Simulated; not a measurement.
Output of an unnamed-code run (abridged):

```
WARN basis.ecutwfc = 420 eV, the default
WARN dft: RAYON_NUM_THREADS=1 ignored (pool sized by the plan → 1); use --threads N
Pseudopotentials: kind: paw
Pseudopotential: Ta, paw, valence charge 13
Pseudopotential: Os, paw, valence charge 16
Crystal: 4 atoms, lattice volume = 60.005 Å³
Basis set: ecut = 420 eV, 1189 PW (Γ), exchange–correlation on 54×54×54 points (8 copies of the dense FFT grid, shifted against one another)
Bands: 37, of which v1, the nominal top of the filled ones, is band 31 counted from 1 (30 counted from 0)
Symmetry: 48 space group operations
Space group: Pm-3m (ITA 221), of the structure as read, at distance tolerance 3.9e-5 Å
k-points: 20 of 343
PAW frozen core: Ta, regenerated for the run's functional, and the local potential with it
PAW frozen core: Os, regenerated for the run's functional, and the local potential with it
Initial density: superposition of atomic densities (chi_scale 0.1, normalization cell, long waves kept (reshape's long-wave potential 0.00 eV rms))
Initial wavefunctions: pseudopotential atomic-orbital guess
Eigensolver: davidson
Functional: x = pbesol(κ = 0.804, μ = 0.12345679012345678), c = pbesol(β = 0.046)
SCF iter   1: F=—  HF=-43567.087886 eV  |F-HF|=—  |Δ(HF+E_count)|=         —  Δρ=1.03e-1  dr2=1.16e1  ethr=3.10e-3  ⟨swp⟩=5.0  Hψ=2400  notcnv=0
all-band conjugate gradients solve this SCF's bands
preconditioner: auto → Kerker (q_TF=auto, 2.736 Å⁻¹)
SCF iter   2: F=—  HF=-43565.499930 eV  |F-HF|=—  |Δ(HF+E_count)|=    1.59e0  Δρ=5.32e-2  dr2=3.17e0  ethr=3.10e-3  ⟨swp⟩=2.1  Hψ=1268  notcnv=0  defer=5
SCF iter   3: F=—  HF=-43564.947624 eV  |F-HF|=—  |Δ(HF+E_count)|=   5.52e-1  Δρ=6.20e-3  dr2=2.95e-2  ethr=3.10e-3  ⟨swp⟩=2.2  Hψ=1177  notcnv=0  defer=5
SCF iter   4: F=—  HF=-43564.940806 eV  |F-HF|=—  |Δ(HF+E_count)|=   6.82e-3  Δρ=8.98e-4  dr2=9.96e-4  ethr=4.84e-5  ⟨swp⟩=2.7  Hψ=1388  notcnv=0  defer=3
SCF iter   5: F=—  HF=-43564.940598 eV  |F-HF|=—  |Δ(HF+E_count)|=   2.08e-4  Δρ=3.11e-4  dr2=8.80e-5  ethr=1.63e-6  ⟨swp⟩=2.1  Hψ=989  notcnv=0  defer=3
SCF iter   6: F=—  HF=-43564.940595 eV  |F-HF|=—  |Δ(HF+E_count)|=   3.22e-6  Δρ=5.77e-5  dr2=1.80e-6  ethr=1.44e-7  ⟨swp⟩=2.0  Hψ=1002  notcnv=0  defer=3
SCF iter   7: F=-43564.940594 eV  HF=-43564.940594 eV  |F-HF|=4.35e-8  |Δ(HF+E_count)|=   3.46e-7  Δρ=9.06e-6  dr2=6.67e-8  ethr=1.64e-10  ⟨swp⟩=6.8  Hψ=3112  notcnv=0
SCF 1 converged in 7 iterations: F = -43564.940594 eV  dr2 = 6.67e-8
SCF converged after 7 iterations
Free energy (F): -43564.940594 eV
Harris-Foulkes:  -43564.940594 eV  (|F-HF|=4.35e-8)
Internal energy: -43564.814769 eV  (E = F + TS)
E sigma→0 (E₀):  -43564.877681 eV
Entropy (-TS):   -0.125826 eV (-31.456 meV/atom)
Fermi energy:    23.241392 eV
--- Per-component energies (eV) ---
  E_band       = -344.486972
  E_kinetic    = 1867.352929
  E_local      = -3449.563313  (includes V_loc(G=0)·N_el)
  E_nonlocal   = 590.787664
  E_hartree    = 1239.770637
  E_xc         = -1016.264842
  E_vxc        = -970.996186  (∫ρ·V_xc dr)
  E_paw        = -34926.197074  (= ΣΔE_a)
  E_vpaw       = -861.609610  (= ΣTr[D̂ρ^β])
  E_aug_tail   = 0.001482  (compensation charges beyond the density's cutoff)
  E_ewald      = -7871.659958
  E_core_change = 0.957706  (= ΣΔE_core)
  E_smearing   = -0.125826  (= −TS)
  E_closure    = -0.000000  (closes the sum)
  Σ components = -43564.940594   (vs F -43564.940594, Δ=0.00e0)
--- Forces (eV/Å), atoms counted from 1 ---
  atom   1  Ta     0.00000000    -0.00000000     0.00000000
   [... zero for the other atoms too ...]
  max |Σ_I F_I| component: 1.49e-28 eV/Å
--- Stress (GPa, compression-positive) ---
       -6.077568      -0.000000       0.000000
        0.000000      -6.077568       0.000000
       -0.000000       0.000000      -6.077568
  P = ⅓ Tr σ = -6.0776 GPa (-60.776 kbar)
  The stress holds the Pulay correction. Without it, at fixed plane waves, as pw.x and ABINIT print it: P = -6.1572 GPa
--- Band table (eV; the first three rows and the last of 20) ---
  k-point 0: bands = ["-62.6510", "-62.5771", "-62.5771", "-44.2350", "-22.3046", "-22.3046", "-22.3046", "-21.8892", "-21.8892", "-21.8892", "-21.7218", "-21.7218", "-21.7218", "-10.7470", "-10.7470", "-10.7470", "13.4550", "16.7031", "16.7860", [...]
  k-point 1: bands = ["-62.6477", "-62.5803", "-62.5771", "-44.2351", "-22.2883", "-22.2883", "-22.2773", "-21.8946", "-21.8946", "-21.8911", "-21.7519", "-21.7330", "-21.7330", "-10.7610", "-10.7507", "-10.7507", "13.7668", "16.8719", "16.9878", [...]
  k-point 2: bands = ["-62.6389", "-62.5890", "-62.5770", "-44.2351", "-22.2467", "-22.2467", "-22.2004", "-21.9132", "-21.9132", "-21.8955", "-21.8348", "-21.7567", "-21.7567", "-10.7923", "-10.7589", "-10.7589", "14.6461", "17.1355", "17.5965", [...]
  k-point 19: bands = ["-62.6039", "-62.6002", "-62.6002", "-44.2340", "-22.5105", "-22.1972", "-22.1963", "-22.1963", "-21.8052", "-21.8052", "-21.7017", "-21.7017", "-21.6995", "-10.7703", "-10.7637", "-10.7637", "16.5913", "16.7682", "16.7682", [...]
```

The structure:

```
CELL_PARAMETERS angstrom
      3.91497     0.00000     0.00000
      0.00000     3.91497     0.00000
      0.00000     0.00000     3.91497
ATOMIC_POSITIONS crystal
  Ta 0.00000 0.00000 0.00000
  Os 0.00000 0.50000 0.50000
  Os 0.50000 0.00000 0.50000
  Os 0.50000 0.50000 0.00000
```

**Question.** Reconstruct the input of this run.

**Answer.** Other spellings and defaults could give the same log, and not every line can be read from it. The input that was run (DFT, PBEsol, plane waves, PAW files made with PBE):

Unnamed-code input:
```yaml
crystal:
  lattice:
    - [3.91497000, 0.00000000, 0.00000000]
    - [0.00000000, 3.91497000, 0.00000000]
    - [0.00000000, 0.00000000, 3.91497000]
  atoms:
    - { symbol: Ta, position: [0.00000000, 0.00000000, 0.00000000] }
    - { symbol: Os, position: [0.00000000, 0.50000000, 0.50000000] }
    - { symbol: Os, position: [0.50000000, 0.00000000, 0.50000000] }
    - { symbol: Os, position: [0.50000000, 0.50000000, 0.00000000] }
kpoints:
  mp_grid:
    grid: [7, 7, 7]
hamiltonian:
  xc: pbesol
  pseudopotentials:
    paw: { folder: ./paw }
    kind: paw
scf:
  occupations:
    method: fermi_dirac
    width: 0.1
output:
  forces: true
  eigenvalues: true
  stress: true
```

The starting cell comes from a database of computed structures (which also holds hypothetical and non-ambient phases and stackings), without a prior relaxation at this level. Spin-orbit coupling is off. Spin polarisation is off. With a pressure of about -6 GPa the cell is away from its equilibrium volume at this level. The unnamed code's pressure includes its estimate of the finite-basis (Pulay) stress.

The unnamed code is an electronic-structure program.
